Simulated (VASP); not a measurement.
InP: transverse stress against strain

InP (zinc blende, F-43m, 24.741 Å³/atom and stress up to 0.01 GPa in the relaxed cell, cube axes along x, y and z) under a strain ε along a cube axis (axis z), the other axes held. LDA in VASP (plane waves, PAW), 480 eV, 10×10×10 Γ-centred mesh, Gaussian smearing 0.05 eV; ions are relaxed, or left where forces stay under 0.02 eV/Å, within the symmetry of each cell. Stress is positive for a compressed cell.

Here s stands for strain and y for stress xx.

```
strain (%)  stress xx (GPa)
----------  ---------------
-3.00                     ?
-1.50                  0.90
-1.00                  0.59
-0.50                  0.29
0.00                   0.00
0.50                  -0.28
1.00                  -0.55
1.50                  -0.81
```

Fit y of the 7 rows that show it with a straight line. Means: s 0, y 0.020. About the means, the sum of products is -3.9900 and the sum of squares of s is 7.0000; the slope is their ratio. Least squares gives y = 0.020 - 0.5700·s. Residuals (row less fit): 0.025, 0.000, -0.015, -0.020, -0.015, 0.000, 0.025; standard error 0.020 (degrees of freedom: 5). The slope gives the elastic constant C12 = 57.0 ± 0.8 GPa (± standard error of the fit, which holds the terms cut off).

Task: What does the fit predict for y at s = -3.00, and how far is the calculated value from it?

Result: y = 0.020 - 0.5700 × (-3.0) = 1.730 GPa. The calculation gives 1.89 GPa, 0.160 GPa above the prediction (5.9 % of the range of y in the table). The row lies outside the fitted rows, so this is an extrapolation. From the scatter of the fitted rows alone, a prediction at this place has a standard error of 0.032 GPa, so the miss is 5.0 times that.

A polynomial of degree 2 through the 12 other runs of the series gives 1.89 there, so most of the miss is curvature that the fit leaves out. Rows are the converged runs of the series near zero and its far end, less any whose ions stayed unrelaxed beside relaxed ones; series whose fitted rows scatter by over a few per cent of the range, as at a crossing or softening among them, aren't shown in this form. Most that stay on the fit to the last digits aren't either.
